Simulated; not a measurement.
Defect: Ca vacancy in CaCl2 (Pnnm), charge state -2. The step: a nearby Ca atom hops onto the vacant site; the atom moves 4.90 Å along (-0.49, -0.49, 0.49) of the unit cell; the moving atom starts with neighbours Cl at 2.61, 2 Cl at 2.78, 2 Cl at 2.79, Cl at 2.82 Å and ends with Cl at 2.63, Cl at 2.76, 3 Cl at 2.79, Cl at 2.83 Å. DFT values are from the program (plane-wave PAW, 420 eV unless said) in a cell of 72 host sites, spin-restricted, static, with no finite-size correction. The charge state is imposed; whether it is stable for some Fermi level was not computed. Forms of the defect that were not tried may lie lower. For the PBE band: the program found a first-order saddle point.

```tsv
Level	Forward barrier (eV)	Cost of the band or of the saddle's single point
CHGNet universal potential (has no charge state), its own band	0.68	-
PBE, the Γ point alone, band relaxed	0.98	around 2.3 core-hours (rough)
PBE, a 2×2×2 k-point mesh shifted by half a step, same geometries	0.98	roughly 9 core-minutes
r2SCAN at 500 eV, the Γ point alone, same geometries	(withheld)	very roughly 4 core-minutes
```

Problem. Complete the blanks.

Solution. 
- r2SCAN at 500 eV, the Γ point alone, same geometries, Forward barrier (eV): 1.05

The program is an electronic-structure code.
